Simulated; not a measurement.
The reference is ZrS2 in the CdI2 type structure (space group P-3m1, No. 164; a = 3.578 Å, c = 5.540 Å; layered, stacked along the Cartesian z axis). Axes: x lies along a and z along c of the hexagonal cell.

Computed with PBEsol-D3(BJ), no spin-orbit coupling.

Base values:

| Item | Value |
|---|---|
| Valence-band top at Γ | 0.00, -0.35, -0.35 eV |

Perturbation: the cell is compressed by 0.33 % along x with no lateral relaxation; the atoms relax in the strained cell.

Question: How does this affect the stress and valence-band top at Γ?

Answer: The stress (xx, yy, zz, yz, xz, xy; compression positive) comes out as (0.49, 0.09, 0.04, -0.03, 0.00, 0.00) GPa; the valence-band top at Γ (three highest levels, from the VBM) becomes 0.00, -0.34, -0.36 eV (base: 0.00, -0.35, -0.35 eV).

The levels and masses belong to the bands next to the band gap. Stability against distortions was not tested.
